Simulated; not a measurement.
Take PbTe in the rock salt structure (space group Fm-3m, No. 225; a = 6.4420 Å) as the base.

The other end (x = 1) is SnTe in the rock salt structure (space group Fm-3m, No. 225): 31.09 Å³/atom, gap 0.16 eV.

All numbers come from an electronic-structure code, PBEsol, PAW, cutoff 420 eV, scalar-relativistic without spin-orbit coupling.

Base values:

```
Item                            Result
-----------------------------  -------
Shortest interatomic distance  3.221 Å
Band gap                       0.65 eV
```

Now apply this change: a fraction x = 0.75 of the Pb sites is given to Sn, ordered in a cell of 8 atoms (starting symmetry R-3m) and fully relaxed.

Tabulated Pauling electronegativity and covalent radius: Pb 2.33, 1.46 Å; Sn 1.96, 1.39 Å.

Starting cell:

```yaml
crystal:
  lattice:
    - [-3.16387, 0.00000, -3.16387]
    - [-3.16387, 3.16387, 0.00000]
    - [6.32774, 9.49161, -9.49161]
  atoms:
    - { symbol: Te, position: [0.00000, 0.00000, 0.00000] }
    - { symbol: Te, position: [0.25000, 0.25000, 0.25000] }
    - { symbol: Te, position: [0.50000, 0.50000, 0.50000] }
    - { symbol: Te, position: [0.75000, 0.75000, 0.75000] }
    - { symbol: Sn, position: [0.62500, 0.62500, 0.12500] }
    - { symbol: Sn, position: [0.87500, 0.87500, 0.37500] }
    - { symbol: Sn, position: [0.12500, 0.12500, 0.62500] }
    - { symbol: Pb, position: [0.37500, 0.37500, 0.87500] }
```

### Question
Predict the new shortest interatomic distance, deviation of the volume from the linear and band gap.

### Answer
The shortest interatomic distance drops by 0.078 Å to 3.143 Å; the deviation of the volume from the linear (Vegard-type) interpolation comes out as 0.0 %; the band gap goes from 0.65 eV to zero.

Each cell is one ordered arrangement of few atoms, which overstates ordering effects compared with a random alloy. Spin-orbit coupling, missing from the scalar runs, can matter with Pb and Te. Whether these cells are dynamically stable was not tested. The final runs are not spin-polarised. Gaps under 0.05 eV, about the width of the smearing, are given as zero. The zero or small gap of Sn3PbTe4 and SnTe can change with the level of theory.
